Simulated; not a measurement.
Start of a relaxation of TaS2 on TaS2 on TaS2 on TaS2 on TaS2 (TaS2 trigonal-prismatic (1H); facing atoms over hollows or bridges):

```xyz
15
Lattice="3.3128 0.0000 0.0000 -1.6564 2.8690 0.0000 0.0000 0.0000 46.1000" Properties=species:S:1:pos:R:3 pbc="T T T"
S      1.6564     0.9563     9.0000
Ta     0.0000     1.9127    10.5700
S      1.6564     0.9563    12.1400
S      0.0000     0.0000    15.2400
Ta     0.0000     1.9127    16.8100
S      0.0000     0.0000    18.3800
S      1.6564     0.9563    21.4800
Ta     0.0000     1.9127    23.0500
S      1.6564     0.9563    24.6200
S      0.0000     0.0000    27.7200
Ta     0.0000     1.9127    29.2900
S      0.0000     0.0000    30.8600
S      1.6564     0.9563    33.9600
Ta     0.0000     1.9127    35.5300
S      1.6564     0.9563    37.1000
```

Computed with PBE+D3(BJ) (plane waves to 420 eV, PAW). No spin–orbit coupling; the runs are not spin-polarised. Its k-point mesh 12×12×1, Fermi–Dirac width 0.05 eV. A dipole correction is on.

Held fixed: the whole cell; free forces relaxed under 0.012 eV/Å.

Question: What does it relax into, and how much energy is released?

Answer: The energy falls by 0.114 eV, and the end has space group P-6m2, which the start had and the run cannot lower; the largest move of an atom within the cell is 0.741 Å (Ta2).

```xyz
15
Lattice="3.3128 0.0000 0.0000 -1.6564 2.8690 0.0000 0.0000 0.0000 46.1000" Properties=species:S:1:pos:R:3 pbc="T T T"
S      1.6564     0.9563     9.7372
Ta     0.0000     1.9127    11.3111
S      1.6564     0.9563    12.8675
S      0.0000     0.0000    15.6174
Ta     0.0000     1.9127    17.1805
S      0.0000     0.0000    18.7416
S      1.6564     0.9563    21.4880
Ta     0.0000     1.9127    23.0501
S      1.6564     0.9563    24.6123
S      0.0000     0.0000    27.3581
Ta     0.0000     1.9127    28.9193
S      0.0000     0.0000    30.4824
S      1.6564     0.9563    33.2326
Ta     0.0000     1.9127    34.7890
S      1.6564     0.9563    36.3629
```
